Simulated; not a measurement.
End structure of the (110) surface of beta Ga2O3 in its 1x1 cell (cut with top plane Ga, bottom plane Ga), relaxed from an ideal cut (the real face may reconstruct), outermost plane spacing 0.50 Å in the ideal cut (one of several cuts of this face), with 1.33 Ga a cell over the bulk's ratio:

```
CELL_PARAMETERS angstrom
      5.87726     0.00000     0.00000
     -1.47428     6.24379     0.00000
      0.00000     0.00000    27.50000
ATOMIC_POSITIONS crystal
  Ga 0.32055 0.25544 0.28893
  O  0.41326 0.56582 0.31712
  O  0.86959 0.56883 0.31774
  Ga 0.16389 0.66659 0.33296
  Ga 0.78203 0.09918 0.35904
  O  0.08849 0.18007 0.35189
  O  0.53040 0.21168 0.35489
  Ga 0.64479 0.54162 0.36793
  O  0.21623 0.81219 0.39203
  O  0.70448 0.83970 0.39169
  Ga 0.27040 0.11776 0.40799
  O  0.37988 0.43248 0.42660
  O  0.83497 0.44711 0.42523
  Ga 0.14590 0.58776 0.43682
  Ga 0.73367 0.92488 0.45673
  O  0.04589 0.06510 0.46386
  O  0.50014 0.08305 0.46436
  Ga 0.61506 0.39544 0.48091
  O  0.17861 0.69117 0.50005
  O  0.66845 0.69914 0.49995
  Ga 0.23200 0.99487 0.51909
  O  0.34692 0.30726 0.53564
  O  0.80117 0.32521 0.53614
  Ga 0.11339 0.46542 0.54327
  Ga 0.70116 0.80255 0.56318
  O  0.01209 0.94320 0.57477
  O  0.46718 0.95783 0.57340
  Ga 0.57667 0.27255 0.59201
  O  0.14258 0.55061 0.60831
  O  0.63083 0.57812 0.60797
  Ga 0.20227 0.84869 0.63207
  O  0.31666 0.17863 0.64511
  O  0.75857 0.21024 0.64811
  Ga 0.06503 0.29113 0.64096
  Ga 0.68317 0.72372 0.66704
  O  0.97747 0.82148 0.68226
  O  0.43380 0.82449 0.68288
  Ga 0.52651 0.13487 0.71107
```

Slab: 38 atoms, Ga16O22, 11.0 Å thick at the start; k 5x4x1, smearing 0.025 eV, dipole-corrected; single point; on the structure that PBE left under its start's symmetry; no spin, no spin-orbit, no U.

Question: Give the highest filled level below the top vacuum level at the level r2SCAN, at the PBE geometry.

Answer: 6.19 eV

Question: Estimate the gap of the slab on its k-mesh that r2SCAN, at the PBE geometry returns for this input.

Answer: 1.67 eV

Question: Estimate the ionisation potential (bulk valence edge below the top vacuum level) that r2SCAN, at the PBE geometry returns for this input.

Answer: 7.81 eV

Question: What is the computed electron affinity (the ionisation potential less the bulk band gap) (r2SCAN, at the PBE geometry)?

Answer: 5.16 eV
